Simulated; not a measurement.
Model: beta-cristobalite SiO2(111) with single silanols, 2x2 cell, lowest Si atoms H-capped and held; cell 10.3 x 10.3 Å at 60°; in-plane lattice constant set by hand; about 7 Å thick over the host's atoms, 24 atoms held. The numbers are results of PBE-D3(BJ) (plane waves to 420 eV, PAW), not measurements. Sampling: 1x1x1 k points. The slab states were run without spin polarisation. Slab thickness, cell and mesh are as stated and are not converged limits. Energies are static: no zero-point or thermal part. Each state was relaxed from one prepared geometry.

End state of this step: H2O attacks the fragment of BDMAS (once exchanged) and HNMe2 forms. Atoms near the product:

```
atom     x (Å)   y (Å)   z (Å)
------  ------  ------  ------
Si(5)    4.813   5.997   6.634
Si(12)   7.442   4.575   7.590
O(27)    3.353   5.542   7.187
O(29)    5.942   5.202   7.505
O(34)    6.576   0.823   7.512
O(48)    4.882   8.698   9.237
H(49)    3.967   8.650   9.548
O(50)    7.787   4.204   9.133
O(52)    2.385   4.201   9.264
H(53)    1.550   4.049   9.742
O(54)    4.973  -0.249   9.232
Si(a0)   8.761   4.717  10.372
N(a10)   5.485   4.201  11.802
C(a11)   4.968   5.428  11.177
H(a12)   3.875   5.414  11.050
H(a13)   5.261   6.297  11.779
H(a14)   5.415   5.534  10.181
C(a15)   5.121   2.981  11.062
H(a16)   4.036   2.885  10.905
H(a17)   5.605   3.008  10.079
H(a18)   5.494   2.102  11.600
H(a19)   9.027   6.181  10.136
H(a20)  10.070   3.990  10.277
O(b0)    8.086   4.415  11.800
H(b1)    5.125   4.134  12.756
H(b2)    7.037   4.329  11.848
```

**Question.** What energy does it take to move HNMe2 into the gas, one a cell, with the surface relaxed behind it, and what are its closest contacts before it leaves?

**Answer.** 0.85 eV. Its closest contacts to the rest of the cell: N(a10)...H(b2) 1.56 Å, H(b1)...H(b2) 2.13 Å, C(a11)...H(b2) 2.44 Å.

Here BDMAS is SiH2(NMe2)2; HNMe2 is dimethylamine. The cristobalite slab is an idealised model of a hydroxylated silica surface, not a relaxed bulk phase.
